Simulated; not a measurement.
Start from ZrS2 in the CdI2 type structure (space group P-3m1, No. 164; a = 3.5781 Å, c = 5.5398 Å; layered, stacked along the Cartesian z axis). Axes: x lies along a and z along c of the hexagonal cell.

One thing is altered: biaxial strain −0.84 %, plane normal [001], relaxed out of plane (Cartesian); in-plane vectors clamped, the third vector and the atoms free.

Levels (PAW): PBEsol-D3(BJ) (420 eV, no SOC); r2SCAN (500 eV, scalar-relativistic without spin-orbit coupling); HSE06 (420 eV, spin-orbit coupling left out).

At the geometry relaxed with PBEsol-D3(BJ), these levels gave the following band gaps, in shuffled order: (a) 0.22 eV, (b) 1.01 eV, (c) 0.59 eV.

Problem. Match each gap to its level.

Solution. (a) PBEsol-D3(BJ); (b) HSE06; (c) r2SCAN.

Single points use the geometry relaxed with PBEsol-D3(BJ). HSE06 gaps are upper bounds (no full band path). Whether these cells are dynamically stable was not tested. The zero or small gap of ZrS2 can change with the level of theory.
